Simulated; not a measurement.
A 97-atom cell of Ca interstitial in wurtzite AlN, charge +1, off equilibrium (a step of a relaxation). Level of theory: PBE, PAW (plane waves to 420 eV). 2×2×2 shifted k-points, spin-polarised from a moment of 1 μB. The relaxation began from the geometry relaxed at the charge before, with small random moves. Other starts of this defect can end lower.

```
97
Lattice="9.391 0.000 0.000 0.000 10.844 0.000 0.000 0.000 10.036" Properties=species:S:1:pos:R:3 pbc="T T T"
Al    -0.002     1.840     5.051
Al    -0.035     3.682     2.531
Al     1.661     1.007     2.638
Al     1.578     4.533     5.005
N      0.029     1.859     1.955
N     -0.007     3.629     4.436
N      1.554     0.931     4.474
N      1.562     4.520     1.898
Al     0.002     2.077     9.735
Al    -0.001     3.693     7.443
Al     1.579     0.917     7.480
Al     1.590     4.567    10.028
N     -0.008     1.836     6.975
N     -0.006     3.789     9.365
N      1.558     0.900     9.450
N      1.579     4.538     6.909
Al    -0.001     7.193     5.038
Al    -0.003     8.911     2.667
Al     1.569     6.318     2.501
Al     1.573     9.925     5.048
N     -0.011     7.218     1.878
N     -0.039     9.035     4.499
N      1.558     6.324     4.409
N      1.592     9.944     1.949
Al    -0.037     7.214    10.047
Al     0.000     9.010     7.485
Al     1.579     6.332     7.516
Al     1.764     9.847     9.773
N     -0.003     7.209     6.929
N      0.003     9.043     9.448
N      1.570     6.357     9.435
N      1.575     9.931     6.965
Al     3.151     1.823     5.040
Al     3.139     3.633     2.508
Al     4.694     0.908     2.505
Al     4.689     4.521     5.007
N      3.128     1.819     1.881
N      3.132     3.612     4.415
N      4.690     0.914     4.413
N      4.696     4.514     1.897
Al     3.157     1.787    10.039
Al     3.124     3.622     7.519
Al     4.691     0.903     7.522
Al     4.686     4.489    10.024
N      3.137     1.809     6.936
N      3.115     3.608     9.437
N      4.689     0.892     9.444
N      4.686     4.502     6.917
Al     3.132     7.207     5.002
Al     3.136     9.037     2.539
Al     4.694     6.316     2.497
Al     4.691     9.944     4.994
N      3.133     7.219     1.902
N      3.130     9.028     4.427
N      4.691     6.313     4.406
N      4.693     9.933     1.911
Al     3.158     7.183    10.032
Al     3.178     8.996     7.449
Al     4.688     6.301     7.509
Al     4.687     9.933    10.043
N      3.131     7.204     6.900
N      3.244     8.945     9.357
N      4.687     6.276     9.419
N      4.685     9.958     6.889
Al     6.223     1.827     5.042
Al     6.245     3.627     2.507
Al     7.715     0.936     2.631
Al     7.805     4.532     5.001
N      6.272     1.824     1.909
N      6.259     3.613     4.412
N      7.838     0.922     4.478
N      7.817     4.523     1.897
Al     6.229     1.800    10.063
Al     6.248     3.620     7.518
Al     7.797     0.916     7.480
Al     7.793     4.566    10.028
N      6.247     1.812     6.944
N      6.266     3.608     9.439
N      7.798     0.886     9.399
N      7.797     4.533     6.903
Al     6.251     7.211     5.002
Al     6.213     9.034     2.506
Al     7.812     6.314     2.502
Al     7.799     9.924     5.045
N      6.245     7.226     1.895
N      6.252     9.025     4.430
N      7.816     6.326     4.405
N      7.742     9.910     1.943
Al     6.218     7.182    10.033
Al     6.201     9.000     7.439
Al     7.804     6.324     7.517
Al     7.631     9.798     9.738
N      6.247     7.207     6.895
N      6.136     8.955     9.354
N      7.813     6.362     9.434
N      7.808     9.926     6.975
Ca    -0.002     0.046     0.891
```

Which atoms (counted from 1) feel the largest forces, and how much energy is released by the end of this relaxation?


```csv
atom,Fx,Fy,Fz,size (eV/Å)
Al18,-0.21,0.63,-1.07,1.26
N37,0.75,0.25,0.63,1.01
N21,0.06,-0.30,0.95,1.00
Al2,0.67,-0.71,-0.15,0.99
N15,0.14,0.16,-0.97,0.99
```
Relaxation lowers the energy by 1.88 eV.
